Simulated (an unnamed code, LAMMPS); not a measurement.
# Rutile RuO2: properties by level of theory

Reference values: lattice constant a 4.497 Å (measured, room temperature, no zero-point or thermal correction; as tabulated in Hiroi (2015), arXiv:1503.02262); lattice parameter c 3.105 Å (measured, room temperature, not corrected to a static lattice; as tabulated in Hiroi (2015), arXiv:1503.02262); bulk modulus 270 GPa (measured, room temperature, no zero-point or thermal correction; as tabulated in LI and ZENG (2008), arXiv:0807.3251).

```
level (code)                                  lattice parameter a (Å)  c axis length (Å)  bulk modulus (GPa)
--------------------------------------------  -----------------------  -----------------  ------------------
ionic model grimes2000 (shell model, LAMMPS)                    4.447              3.152                 316
LDA (unnamed code)                                                    4.427              3.073                 301
r²SCAN (unnamed code)                                                 4.480              3.107                 280
```

Differences from the reference values (errors of the level alone only where the reference is corrected to a static lattice):

```json
[
 {"level": "ionic model grimes2000", "lattice constant a (%)": "-1.11", "lattice parameter c (%)": "+1.51", "bulk modulus (%)": "+17.0"},
 {"level": "LDA", "lattice constant a (%)": "-1.56", "lattice parameter c (%)": "-1.03", "bulk modulus (%)": "+11.5"},
 {"level": "r²SCAN", "lattice constant a (%)": "-0.38", "lattice parameter c (%)": "+0.06", "bulk modulus (%)": "+3.7"}
]
```

Nearest: lattice constant a, not ranked (reference at room or unstated temperature); lattice parameter c, not ranked (reference at room or unstated temperature); bulk modulus, not ranked (reference at room or unstated temperature).

Empirical potentials (ionic model grimes2000) are fitted to chosen data: where that held the value shown, agreement is built in, and what lay outside the fit can be far off.

The unnamed code's density-functional and Hartree–Fock values are scalar-relativistic unless marked +SOC, with PAW data made under PBE.

The crystal itself was run without spin with LDA, r²SCAN; a magnetic state was not tried in these runs.

Differences are worked out from the printed values.

Computed values are for the static lattice.

The unnamed code is an electronic-structure program.
